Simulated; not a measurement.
Terminations of the (100) surface of fcc Cu, measured from the surface 'clean 1x1'. Atoms come from or go to: Au: fcc Au, Cr: bcc Cr, antiferromagnetic, Cu: fcc Cu, Ga: alpha gallium, Ge: germanium, Mo: bcc Mo, Os: hcp Os, Pb: fcc Pb, Sn: beta tin, Te: trigonal Te, Y: hcp Y, Zn: hcp Zn. ΔE is the energy of forming the row's surface from that one (negative: more stable at these reservoirs); the vacuum level's shift is aligned on the shared bottom. No zero-point or thermal terms. These are constructed structures in small cells; real faces may alloy, dewet or reconstruct in larger ones, and not all known structures of the face are among them. Slabs of about 9 Å with all that they carry, Fermi-Dirac smearing of 0.1 eV. Bottom of the slabs: a bare face, its two planes held. Relaxed from the named starts with such symmetry as they have, on meshes of like density; energies extrapolated to zero smearing; no spin-orbit coupling, no U. Spin-polarised runs, if any, are marked in brackets, and their order is one that fits the cell; the others ran without spin. A dash marks a value that is undefined for that row (no clear gap, or no work function of a gapped slab) or was not read reliably on its mesh.

All values below come from PBE (plane waves to 420 eV, PAW).

```json
[
 {"surface": "one row in 3 of the top plane missing", "atoms added per 1x1": "-0.333 Cu", "ΔE per 1x1 (eV)": "___", "shift of the vacuum level (eV)": "-0.14", "work function (eV)": "4.38"},
 {"surface": "a pseudomorphic layer of Au in the host's stacking", "atoms added per 1x1": "+1 Au", "ΔE per 1x1 (eV)": "___", "shift of the vacuum level (eV)": "0.51", "work function (eV)": "5.03"},
 {"surface": "a layer of Zn in place of the second plane", "atoms added per 1x1": "-1 Cu, +1 Zn", "ΔE per 1x1 (eV)": "-0.13", "shift of the vacuum level (eV)": "0.03", "work function (eV)": "4.56"},
 {"surface": "a pseudomorphic layer of Ga in the host's stacking", "atoms added per 1x1": "+1 Ga", "ΔE per 1x1 (eV)": "-0.32", "shift of the vacuum level (eV)": "-0.10", "work function (eV)": "4.45"},
 {"surface": "p(2x2) layer of Te, one a cell, on the site that continues the host's stacking", "atoms added per 1x1": "+0.25 Te", "ΔE per 1x1 (eV)": "-0.40", "shift of the vacuum level (eV)": "0.16", "work function (eV)": "4.69"},
 {"surface": "a pseudomorphic layer of Mo in the host's stacking", "atoms added per 1x1": "+1 Mo", "ΔE per 1x1 (eV)": "0.88", "shift of the vacuum level (eV)": "0.71", "work function (eV)": "5.18"},
 {"surface": "c(2x2) surface alloy, Ge on one Cu site of the top plane", "atoms added per 1x1": "-0.5 Cu, +0.5 Ge", "ΔE per 1x1 (eV)": "-0.25", "shift of the vacuum level (eV)": "0.05", "work function (eV)": "4.59"},
 {"surface": "c(2x2) layer of Y, one a cell, on the site that continues the host's stacking", "atoms added per 1x1": "+0.5 Y", "ΔE per 1x1 (eV)": "___", "shift of the vacuum level (eV)": "-1.19", "work function (eV)": "3.34"},
 {"surface": "a layer of Os in place of the third plane", "atoms added per 1x1": "-1 Cu, +1 Os", "ΔE per 1x1 (eV)": "1.06", "shift of the vacuum level (eV)": "-0.13", "work function (eV)": "4.27"},
 {"surface": "c(2x2) layer of Pb, one a cell, on the site that continues the host's stacking", "atoms added per 1x1": "+0.5 Pb", "ΔE per 1x1 (eV)": "-0.28", "shift of the vacuum level (eV)": "-0.55", "work function (eV)": "4.00"},
 {"surface": "a layer of Cr in place of the second plane [spin start, no net moment]", "atoms added per 1x1": "+1 Cr, -1 Cu", "ΔE per 1x1 (eV)": "0.86", "shift of the vacuum level (eV)": "-0.30", "work function (eV)": "4.31"},
 {"surface": "a layer of Sn in place of the second plane", "atoms added per 1x1": "-1 Cu, +1 Sn", "ΔE per 1x1 (eV)": "___", "shift of the vacuum level (eV)": "0.39", "work function (eV)": "4.88"}
]
```

Q: Fill in the missing entries.

A: 
- one row in 3 of the top plane missing, ΔE per 1x1 (eV): 0.10
- a pseudomorphic layer of Au in the host's stacking, ΔE per 1x1 (eV): -0.08
- c(2x2) layer of Y, one a cell, on the site that continues the host's stacking, ΔE per 1x1 (eV): -0.10
- a layer of Sn in place of the second plane, ΔE per 1x1 (eV): 1.65
